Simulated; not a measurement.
Start of a relaxation of Pb-slab on SnS2 (a run towards one local minimum of the spacing) (SnS2 octahedral (1T); with S of the lower layer towards Pb of the upper; layers strained to one cell):

```xyz
7
Lattice="3.6643 0.0000 0.0000 -1.8321 3.1734 0.0000 0.0000 0.0000 32.4510" Properties=species:S:1:pos:R:3 pbc="T T T"
S      1.8321     1.0578     9.0000
Sn     0.0000     0.0000    10.4800
S      0.0000     2.1156    11.9600
Pb     1.8321     1.0578    14.8600
Pb     0.0000     2.1156    17.7237
Pb     0.0000     0.0000    20.5873
Pb     1.8321     1.0578    23.4510
```

These are PBE (plane waves to 420 eV, PAW) values and carry that method's errors. Scalar-relativistic, without spin–orbit coupling. Its k-point mesh 15×15×1, Fermi–Dirac width 0.05 eV. A dipole correction is on.

Without a dispersion term the force test is met over a range of spacings. Held fixed: the whole cell; x and y of atoms 6, 7 are held; free forces relaxed under 0.012 eV/Å.

### Question
What does it relax into, and how much energy is released?

### Answer
The energy falls by 0.046 eV, and the end has space group P3m1, which the start had and the run cannot lower; the largest move of an atom within the cell is 0.131 Å (Pb7).

```xyz
7
Lattice="3.6643 0.0000 0.0000 -1.8321 3.1734 0.0000 0.0000 0.0000 32.4510" Properties=species:S:1:pos:R:3 pbc="T T T"
S      1.8321     1.0578     8.9827
Sn     0.0000     0.0000    10.4661
S      0.0000     2.1156    12.0115
Pb     1.8321     1.0578    14.9451
Pb     0.0000     2.1156    17.7149
Pb     0.0000     0.0000    20.6220
Pb     1.8321     1.0578    23.3195
```
